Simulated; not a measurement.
# Worked sum: formation energy of SiGe (P1) from the elements

We look at the formation energy of SiGe (P1) from the elements. Reaction: Si (diamond) + Ge (diamond) → SiGe (P1). The sign is products less reactants. The value is per atom of the solid.

SiGe (P1), 64 atoms in the cell; this is a structure built by hand that this text hasn't matched to a measured one. Conventional cell: a = 11.2027 Å, b = 11.2030 Å, c = 11.2043 Å, α = γ = 90.00°, β = 90.01°.

Method: PAW, neutral cells at 0 K with nuclei at rest, on structures from PBE. The program runs with its default PAW set. Other levels take these structures. The lattices are those relaxed with PBE, so at other levels the solids can be strained, which adds to the spread. Larger cells are relaxed from a start prepared with the learned potential CHGNet, on a coarser mesh till forces fall under 0.03 eV/Å, which some starts already meet. A dispersion term (D3(BJ), or D4 for r2SCAN) was computed beside these levels and is taken off wherever the name lacks it. Space groups of crystals are read within 0.01 Å.

Total energies of the cells in eV, at zero smearing width. They compare only within one column; the weights balance every element.

| cell | atoms | weight | PBE | PBE+D3(BJ) |
|---|---|---|---|---|
| SiGe (P1) | 64 | +1 | -157784.29589 | -157803.25821 |
| Si (diamond) | 2 | −16 | -1271.61962 | -1272.23499 |
| Ge (diamond) | 2 | −16 | -8589.96473 | -8590.52763 |

PBE: (-157784.29589) − 16 × (-1271.61962) − 16 × (-8589.96473) = 1.054 eV; dividing by 64 atoms gives 0.02 eV/atom.

PBE+D3(BJ): (-157803.25821) − 16 × (-1272.23499) − 16 × (-8590.52763) = 0.944 eV; dividing by 64 atoms gives 0.01 eV/atom.

What follows from the PBE value: A formula unit of SiGe has 2 atoms, so it forms with 0.0165 × 2 = 0.033 eV, or 3.2 kJ/mol at 96.485 kJ/mol per eV.
